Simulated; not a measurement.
Take Mg$_{2}$Si (space group Fm-3m, No. 225; a = 6.338 Å) as the base.

The change: every Si is replaced by Ge; the structure is relaxed again.

Levels (PAW): r2SCAN (500 eV, without spin-orbit coupling); HSE06+SOC (420 eV, noncollinear with spin-orbit coupling).

The geometry is relaxed with r2SCAN.

```
Quantity                                   Result
----------------------------  -------------------
r2SCAN valence-band top at Γ  0.00, 0.00, 0.00 eV
r2SCAN band gap                           0.44 eV
```

Question: What does HSE06+SOC give at this geometry for the valence-band top at Γ and band gap?

Answer: The valence-band top at Γ (three highest Kramers pairs, from the VBM) changes from 0.00, 0.00, 0.00 eV to 0.00, 0.00, -0.21 eV; the band gap stays 0.44 eV. The threefold valence maximum splits by Δso ≈ 0.21 eV.

Single points use the geometry relaxed with r2SCAN. The hybrid gap comes from the SCF mesh plus the semilocal run's edge points and a few special points and is an upper bound. The spin-orbit shifts are approximate. No phonon test of stability was made.
